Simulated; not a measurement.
**Response to strain in GaCuSe2**

Start from GaCuSe2 in the chalcopyrite structure (space group I-42d, No. 122).

```
CELL_PARAMETERS angstrom
     -2.83601     2.83601     5.63158
      2.83601    -2.83601     5.63158
      2.83601     2.83601    -5.63158
ATOMIC_POSITIONS crystal
  Cu 0.75000 0.25000 0.50000
  Cu 0.00000 0.00000 0.00000
  Ga 0.25000 0.75000 0.50000
  Ga 0.50000 0.50000 0.00000
  Se 0.11877 0.12500 0.49377
  Se 0.63123 0.62500 0.50623
  Se 0.37500 0.88123 0.00623
  Se 0.87500 0.36877 0.99377
```

Cartesian axes are those of the cell as printed.

Strains are applied to the cell and any free atomic positions relax; under biaxial strain the out-of-plane vector relaxes too.

Levels (PAW, earlier PAW set): PBE (420 eV, without spin-orbit coupling); r2SCAN (500 eV, scalar-relativistic without spin-orbit coupling).

The base cell above is that of PBE; each level relaxes its own structures.

Notes on the quantities. energy relative to the base: free energy F.

```json
[
 {"case": "biaxial strain −0.62 %, plane normal [001], relaxed out of plane", "energy relative to the base, PBE": "+0.4 meV/atom", "energy relative to the base, r2SCAN": "+0.4 meV/atom"},
 {"case": "biaxial strain +2.13 %, plane normal [001], relaxed out of plane", "energy relative to the base, PBE": "+4.8 meV/atom", "energy relative to the base, r2SCAN": "+5.1 meV/atom"},
 {"case": "isotropic strain −4.67 %", "energy relative to the base, PBE": "+100 meV/atom", "energy relative to the base, r2SCAN": "+112 meV/atom"},
 {"case": "uniaxial strain ε_xx = −5.24 %", "energy relative to the base, PBE": "+17 meV/atom", "energy relative to the base, r2SCAN": "(withheld)"},
 {"case": "uniaxial strain ε_yy = −0.81 %", "energy relative to the base, PBE": "+0.4 meV/atom", "energy relative to the base, r2SCAN": "+0.4 meV/atom"},
 {"case": "uniaxial strain ε_zz = −3.32 %", "energy relative to the base, PBE": "+6.8 meV/atom", "energy relative to the base, r2SCAN": "(withheld)"},
 {"case": "tensor shear ε_xy = −3.86 %", "energy relative to the base, PBE": "+17 meV/atom", "energy relative to the base, r2SCAN": "(withheld)"}
]
```

Problem. Some entries are withheld; estimate them.

Solution. 
- uniaxial strain ε_xx = −5.24 %, energy relative to the base, r2SCAN: +19 meV/atom
- uniaxial strain ε_zz = −3.32 %, energy relative to the base, r2SCAN: +7.5 meV/atom
- tensor shear ε_xy = −3.86 %, energy relative to the base, r2SCAN: +18 meV/atom

The two levels differ by at most about 11 meV/atom. Near ties aside, they put the cases in the same order.

No phonon test of stability was made. The final runs are not spin-polarised.
